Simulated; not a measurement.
Cell and atoms of amorphous In$_{24}$O$_{37}$Zn: The frame is taken from the quench, at a set temperature of 300 K (mean kinetic temperature of the stretch 335 K), run with the CHGNet potential and a short-range wall. O atoms were pushed apart under 1.9 Å during the dynamics, to hinder bonds among them. The volume is set by the preparation, not predicted. It is a model cell: composition and starting density were chosen by hand, and all elements were melted together. The stretch lasted under a few ps.

```
CELL_PARAMETERS angstrom
      9.56761     0.00000     0.00000
      0.00000     9.56761     0.00000
      0.00000     0.00000     9.56761
ATOMIC_POSITIONS crystal
  In 0.03395 0.07351 0.85171
  In 0.75187 0.10190 0.13056
  In 0.87078 0.34275 0.69117
  In 0.82647 0.76674 0.09122
  In 0.31371 0.58783 0.55799
  In 0.60171 0.57763 0.25705
  In 0.26383 0.50867 0.18705
  In 0.12484 0.16598 0.19858
  In 0.33469 0.88917 0.67820
  In 0.20576 0.82288 0.27633
  In 0.37321 0.04954 0.98000
  In 0.45841 0.19348 0.31148
  In 0.89861 0.44238 0.03279
  In 0.23880 0.37994 0.85403
  In 0.56321 0.35996 0.99920
  In 0.46204 0.71097 0.96010
  In 0.97249 0.75005 0.59545
  In 0.52637 0.22013 0.67453
  In 0.87009 0.06393 0.45910
  In 0.72965 0.93578 0.79690
  In 0.98182 0.45409 0.36425
  In 0.58456 0.89369 0.42572
  In 0.64946 0.59820 0.61684
  In 0.10246 0.73607 0.90149
  O  0.44973 0.12699 0.50846
  O  0.77511 0.12869 0.66264
  O  0.81689 0.51449 0.22836
  O  0.39655 0.68568 0.18215
  O  0.94952 0.86471 0.77481
  O  0.68150 0.08613 0.35194
  O  0.17739 0.71083 0.68761
  O  0.41817 0.25393 0.87403
  O  0.92884 0.15271 0.26692
  O  0.04838 0.76599 0.12664
  O  0.50795 0.52416 0.46015
  O  0.29403 0.84595 0.91289
  O  0.18310 0.17013 0.98510
  O  0.87245 0.98718 0.98594
  O  0.46002 0.38306 0.19340
  O  0.17180 0.06220 0.67334
  O  0.70166 0.78040 0.27204
  O  0.86755 0.54935 0.56057
  O  0.01299 0.88422 0.43371
  O  0.37489 0.81573 0.45633
  O  0.06997 0.39137 0.16469
  O  0.65865 0.39455 0.70998
  O  0.25766 0.28546 0.34954
  O  0.50620 0.00295 0.76860
  O  0.27354 0.37878 0.64018
  O  0.24752 0.56161 0.96548
  O  0.54096 0.14031 0.10332
  O  0.28811 0.01585 0.19952
  O  0.75902 0.27754 0.99513
  O  0.90047 0.62768 0.91027
  O  0.46889 0.67378 0.73107
  O  0.16045 0.59881 0.37776
  O  0.64776 0.83161 0.97134
  O  0.98899 0.27241 0.50996
  O  0.61765 0.56622 0.01673
  O  0.00759 0.32532 0.84361
  O  0.71401 0.82374 0.59343
  Zn 0.19278 0.21061 0.53273
```

These are PBE, scalar-relativistic without spin-orbit coupling (plane waves to 420 eV, PAW) values and carry that method's errors. Sampling: the zone centre alone; Fermi-Dirac width 0.02 eV; no spin polarisation.

Problem. What static pressure (without the ions' kinetic part) does the frame have on this sampling and cutoff?

Solution. -0.09 GPa

Problem. Give the DFT forces beside those of the CHGNet potential, and the mean absolute difference of the components.

Solution. 
| atom | Fx | Fy | Fz | Fx CHGNet | Fy CHGNet | Fz CHGNet |
|---|---|---|---|---|---|---|
| In1 | -0.24 | 0.54 | -0.71 | 0.05 | 0.32 | -0.66 |
| In2 | 0.88 | 0.03 | 0.37 | 0.73 | 0.06 | 0.34 |
| In3 | -0.93 | 0.01 | -1.70 | -0.83 | -0.01 | -1.49 |
| In4 | 0.28 | -0.29 | -0.62 | 0.17 | -0.23 | -0.59 |
| In5 | 0.39 | -0.71 | -0.31 | 0.37 | -0.56 | -0.28 |
| In6 | -0.94 | -0.11 | -0.17 | -0.76 | -0.06 | -0.08 |
| In7 | 0.13 | -0.69 | 0.59 | 0.21 | -0.65 | 0.68 |
| In8 | 0.88 | 0.79 | 0.37 | 0.73 | 0.78 | 0.35 |
| In9 | -0.16 | 0.15 | -0.40 | -0.17 | 0.25 | -0.24 |
| In10 | -0.03 | -0.34 | 0.83 | -0.13 | -0.45 | 0.69 |
| In11 | 0.80 | 0.06 | 0.14 | 0.72 | -0.08 | -0.04 |
| In12 | -0.32 | 0.42 | -1.32 | -0.12 | 0.38 | -1.14 |
| In13 | 0.07 | -0.03 | -0.94 | 0.02 | 0.15 | -0.78 |
| In14 | -1.41 | -0.93 | -0.77 | -1.17 | -0.78 | -0.56 |
| In15 | -0.25 | -0.44 | -0.30 | -0.11 | -0.18 | -0.07 |
| In16 | 0.32 | -0.80 | -0.26 | 0.18 | -0.59 | -0.18 |
| In17 | -0.23 | -0.50 | -1.02 | -0.23 | -0.45 | -0.72 |
| In18 | 0.68 | 0.17 | 1.10 | 0.63 | 0.23 | 0.90 |
| In19 | 1.46 | 0.32 | 0.85 | 1.11 | 0.38 | 0.83 |
| In20 | -0.51 | 0.06 | -0.47 | -0.43 | 0.03 | -0.22 |
| In21 | -0.39 | -0.21 | 0.94 | -0.31 | -0.19 | 0.75 |
| In22 | -0.32 | 0.08 | -0.30 | -0.34 | 0.04 | -0.20 |
| In23 | -0.51 | 0.15 | 0.35 | -0.51 | 0.19 | 0.20 |
| In24 | -0.73 | -1.13 | 1.05 | -0.62 | -0.83 | 0.88 |
| O25 | -0.70 | -1.29 | -0.05 | -0.51 | -1.30 | 0.07 |
| O26 | 0.29 | -0.63 | 0.28 | 0.09 | -0.49 | 0.06 |
| O27 | -0.05 | -0.07 | 0.38 | 0.08 | -0.15 | 0.39 |
| O28 | -0.32 | 0.49 | 0.24 | -0.33 | 0.38 | 0.27 |
| O29 | 0.45 | 0.85 | 0.21 | 0.23 | 0.71 | 0.13 |
| O30 | -1.06 | -0.67 | -0.30 | -0.95 | -0.54 | -0.27 |
| O31 | -0.34 | -0.07 | -0.70 | -0.19 | -0.01 | -0.58 |
| O32 | 0.58 | 0.62 | -0.47 | 0.32 | 0.26 | -0.49 |
| O33 | -0.66 | -0.35 | -0.87 | -0.74 | -0.36 | -0.79 |
| O34 | 0.41 | 0.08 | -0.34 | 0.39 | 0.15 | -0.17 |
| O35 | 0.89 | 0.45 | -0.40 | 0.67 | 0.50 | -0.25 |
| O36 | 0.16 | 1.80 | -0.12 | 0.15 | 1.51 | -0.05 |
| O37 | -0.14 | -0.35 | -0.31 | -0.04 | -0.11 | -0.40 |
| O38 | 0.00 | 0.77 | 0.49 | 0.18 | 0.63 | 0.24 |
| O39 | 0.01 | 1.29 | 0.20 | -0.02 | 1.19 | 0.15 |
| O40 | 0.38 | -0.40 | 0.34 | 0.30 | -0.48 | 0.50 |
| O41 | -0.60 | -0.03 | 0.56 | -0.51 | 0.08 | 0.55 |
| O42 | 0.44 | 0.26 | 0.11 | 0.36 | 0.19 | 0.00 |
| O43 | -0.11 | 0.80 | -0.44 | 0.03 | 0.57 | -0.43 |
| O44 | -0.11 | 0.45 | 0.72 | -0.09 | 0.40 | 0.54 |
| O45 | 0.49 | 0.31 | -0.16 | 0.40 | 0.27 | -0.20 |
| O46 | -0.28 | 0.08 | 0.28 | -0.19 | -0.02 | 0.32 |
| O47 | -1.03 | -0.77 | -0.21 | -0.83 | -0.57 | -0.31 |
| O48 | -0.22 | 0.44 | 0.45 | -0.31 | 0.31 | 0.40 |
| O49 | 0.36 | 0.58 | 0.03 | 0.28 | 0.30 | 0.22 |
| O50 | 0.17 | -0.33 | 0.07 | 0.10 | -0.20 | -0.02 |
| O51 | -0.85 | -0.89 | 0.06 | -0.72 | -0.74 | 0.11 |
| O52 | 0.19 | -0.39 | 0.41 | 0.26 | -0.37 | 0.36 |
| O53 | 0.98 | 0.21 | 0.06 | 0.97 | 0.01 | -0.16 |
| O54 | 0.39 | -0.35 | 0.89 | 0.31 | -0.40 | 0.60 |
| O55 | -0.18 | -0.01 | -0.43 | -0.23 | 0.16 | -0.48 |
| O56 | 0.30 | -0.09 | 0.02 | 0.17 | -0.07 | -0.08 |
| O57 | -0.18 | 0.73 | -0.02 | -0.02 | 0.74 | -0.08 |
| O58 | -0.42 | 0.58 | -0.13 | -0.45 | 0.45 | -0.07 |
| O59 | 0.02 | -0.49 | 0.59 | 0.08 | -0.43 | 0.48 |
| O60 | 1.17 | -0.30 | 1.04 | 1.01 | -0.19 | 0.94 |
| O61 | 0.20 | -0.41 | -0.03 | 0.21 | -0.48 | -0.05 |
| Zn62 | 0.46 | 0.50 | 0.29 | 0.36 | 0.37 | 0.21 |
(forces in eV/Å)
Mean absolute difference 0.110 eV/Å against an r.m.s. DFT component of 0.58 eV/Å.
